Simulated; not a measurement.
Take LiNbO2 (space group P6_3/mmc, No. 194; a = 2.8921 Å, c = 10.3926 Å) as the base.

Modification: cell and atoms relaxed at a pressure of 3 GPa.

Levels (PAW): PBEsol (420 eV, no spin-orbit coupling); HSE06 (420 eV, scalar-relativistic without spin-orbit coupling).

The geometry is relaxed with PBEsol.

| Item | Value |
|---|---|
| PBEsol lowest conduction level above the VBM at special points | Γ 1.68 eV; A 1.73 eV; K 2.20 eV |

Question: How does going to HSE06 change the lowest conduction level above the VBM at special points?

Answer: The lowest conduction level above the VBM at special points becomes Γ 2.45 eV; A 2.50 eV; K 2.88 eV (PBEsol: Γ 1.68 eV; A 1.73 eV; K 2.20 eV).

Single points use the geometry relaxed with PBEsol. The levels and masses belong to the bands next to the band gap. Load acts through the strain it causes; cell and atoms are relaxed under it. Whether these cells are dynamically stable was not tested.
